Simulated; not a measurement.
# OH on the 1x1 (101) surface of anatase TiO2 (cut with top plane O), one in a 2x1 cell, started at the site 'top O'

Host crystal: anatase TiO2, with a band gap (PBE, scalar-relativistic without spin-orbit coupling).

Method: HSE06, at the PBE geometry and the start's symmetry (plane waves to 420 eV, PAW).

Slab: 38 atoms, 9.4 Å thick at the start under the adsorbate (thin: gaps and levels are the slab's own); k 2x3x1, smearing 0.01 eV, dipole-corrected; single point; no symmetry imposed on the electrons in this HSE06 step, on the structure that PBE left; spin-polarised, ending with about 1.0 μB a cell; orders that need a larger cell were not tried, no spin-orbit, no U, no dispersion correction. The program's check for a lower electronic state was not made. It is one chosen start, not shown to be the lowest state of the adsorbate.

The adsorption energy against H2O(g) − ½ H2(g) at the same level is 2.47 eV. The gap of the slab on its k-mesh comes out as 2.58 eV and the highest filled level below the top vacuum level is 7.93 eV. The change of the step from the bottom to the top vacuum level, against the clean slab is -0.63 eV. The height of the binding atom over the mean of the host atoms within 0.3 Å of the top one comes out as 1.250 Å. The magnetic moment of the cell comes out as 1.00 μB and the nearest host atoms of the binding atom is Ti at 2.07 Å, O at 2.16 Å, O at 2.75 Å. The note is in the relaxation the adsorbate left its starting site by 1.7 Å.

A negative adsorption energy means that the adsorbate is more stable on the surface than in its reference.
